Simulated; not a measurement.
# MgSe: stress against strain

MgSe (rock salt, Fm-3m, 20.485 Å³/atom at rest, cube axes along x, y and z) under a strain ε along a cube axis (axis z), the other axes held. r2SCAN in a plane-wave DFT program (PAW, default set), 500 eV, 10×10×10 Γ-centred mesh, Fermi-Dirac smearing 0.05 eV; ions are relaxed within the symmetry of each cell. Stress is positive for a compressed cell.

Here s stands for strain and y for stress zz.

| strain (%) | stress zz (GPa) |
|---|---|
| -3.00 | ? |
| -1.50 | 2.03 |
| -1.00 | 1.31 |
| -0.50 | 0.63 |
| 0.00 | -0.01 |
| 0.50 | -0.61 |
| 1.00 | -1.18 |
| 1.50 | -1.72 |

Taking a straight line for y over the 7 complete rows: Means: s 0, y 0.064. About the means, the sum of products is -8.7350 and the sum of squares of s is 7.0000; the slope is their ratio. Least squares gives y = 0.064 - 1.2479·s. Residuals (row less fit): 0.094, -0.002, -0.058, -0.074, -0.050, 0.004, 0.088; standard error 0.075 (degrees of freedom: 5). The slope gives the elastic constant C11 = 125 ± 3 GPa.

What does the fit predict for y at s = -3.00, and how far is the calculated value from it?

y = 0.064 - 1.2479 × (-3.0) = 3.808 GPa. The calculation gives 4.47 GPa, 0.662 GPa above the prediction (10.7 % of the range of y in the table). The row lies outside the fitted rows, so this is an extrapolation. From the scatter of the fitted rows alone, a prediction at this place has a standard error of 0.116 GPa, so the miss is 5.7 times that.

One order more, fitted to all 13 runs of the series, follows each within 0.02, so the miss is the next term of a smooth law. Rows are the converged runs of the series near zero and its far end; series whose fitted rows scatter by over a few per cent of the range, as at a crossing or softening among them, aren't shown in this form. Most that stay on the fit to the last digits aren't either.
